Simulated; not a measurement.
Take LiNbO3 (space group R3c, No. 161; a = 5.190 Å, c = 14.015 Å (hexagonal axes)) as the base.

All numbers come from PBE (plane waves to 420 eV, PAW, no spin-orbit coupling).

Before the change:

```
Property    Result
--------  --------
Pressure  0.01 GPa
```

The change: the cell is scaled by 0.9850 in all directions, atoms relaxed at fixed cell.

Problem. Predict the new energy relative to the base, largest internal atomic displacement and pressure.

Solution. The energy rises by 7.7 meV/atom; the largest internal atomic displacement amounts to 0.042 Å; the pressure (mean of the normal stresses, compression positive) grows by 5.306 GPa (0.01 GPa → 5.31 GPa).

The cells carry an imposed strain or load. No phonon test of stability was made.

The program is a code for electronic structure.
